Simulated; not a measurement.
# Short convergence ladders for AlN (P6_3mc, 4 atoms in the cell)

```yaml
crystal:
  lattice:
    - [1.54723, -2.67987, 0.00000]
    - [1.54723, 2.67987, 0.00000]
    - [0.00000, 0.00000, 4.95510]
  atoms:
    - { symbol: Al, position: [0.66667, 0.33333, 0.50000] }
    - { symbol: Al, position: [0.33333, 0.66667, 0.00000] }
    - { symbol: N, position: [0.66667, 0.33333, 0.88200] }
    - { symbol: N, position: [0.33333, 0.66667, 0.38200] }
```

Base method: PBE (plane waves, PAW).

Base settings: basis.ecutwfc = 420 eV; kpoints.mp_grid.grid = 9 9 5; hamiltonian.xc = pbe; hamiltonian.pseudopotentials = {kind: paw} (the program's default PAW files); scf.occupations.method = fermi_dirac; scf.occupations.width = 0.05 eV.

**Zone-centre phonons against the cutoff**

In this ladder: scf.occupations.method = fixed; scf.occupations.width = default; phonons.method = dfpt; phonons.dielectric = true; phonons.rigid_motions = translations.

The mesh stays at the base's, so the ladder's end is converged at best in this setting alone.

Frequencies are those of the unrelaxed cell, without the LO-TO term of polar crystals.

Only quantities that move along the ladder and can be compared are tabulated.

ε∞ and Born charges come from denser meshes that the program picks itself.

```csv
basis.ecutwfc,highest zone-centre frequency (cm⁻¹),lowest optical frequency (cm⁻¹),largest Born charge (mean of the diagonal) (e),mean ε∞
210 eV,779.9,229.5,2.567,4.518
250 eV,722.6,224.4,2.549,4.483
295 eV,743.5,237.1,2.575,4.481
355 eV,735.1,236.8,2.579,4.482
420 eV,732.6,236.1,2.578,4.482
505 eV,733.0,236.1,2.578,4.482
630 eV,733.0,236.1,2.578,4.482
```

Coarsest basis.ecutwfc that holds the largest Born charge (mean of the diagonal) within 0.01 e of the last step, with all finer ones: 295 eV; the step before is off by 0.029 e.

Coarsest basis.ecutwfc that holds the lowest optical frequency within 5 cm⁻¹ of the last step, with all finer ones: 295 eV; the step before is off by 12 cm⁻¹.

Coarsest basis.ecutwfc that holds the highest zone-centre frequency within 1 cm⁻¹ of the last step, with all finer ones: 420 eV; the step before is off by 2.1 cm⁻¹.

**The force threshold of a relaxation**

On AlN (P3m1, 4 atoms in the cell): one atom moved by 0.15 angstrom.

In this ladder: relax = atoms.

The mesh stays at the base's, so the ladder's end is converged at best in this setting alone.

Only quantities that move along the ladder and can be compared are tabulated.

| relax.f_tol | free energy less the last step's (meV/atom) | largest force left (eV/Å) | relaxation steps |
|---|---|---|---|
| 0.2 eV/Å | 0.67 | 0.1943 | 4 |
| 0.1 eV/Å | 0.00 | 0.0066 | 4 |
| 0.05 eV/Å | 0.00 | 0.0067 | 4 |
| 0.03 eV/Å | 0.00 | 0.0067 | 5 |
| 0.02 eV/Å | 0.00 | 0.0068 | 5 |
| 0.01 eV/Å | 0.00 | 0.0068 | 5 |
| 0.005 eV/Å | 0.00 | 0.0007 | 6 |
| 0.002 eV/Å | 0.00 | 0.0012 | 6 |
| 0.001 eV/Å | 0.00 | 0.0000 | 7 |

Coarsest relax.f_tol that holds the free energy within 0.05 meV/atom of the last step, with all finer ones: 0.1 eV/Å; the step before is off by 0.67 meV/atom.

Coarsest relax.f_tol that holds the largest force left within 0.01 eV/Å of the last step, with all finer ones: 0.1 eV/Å; the step before is off by 0.19 eV/Å.

On the base run: the starting cell has typed, rounded lattice constants, without a prior relaxation at this level. Its lattice was rescaled by up to half a per cent. In the base run, with a pressure of about 7 GPa the cell is away from its equilibrium volume at this level.

Keys are those of the program.
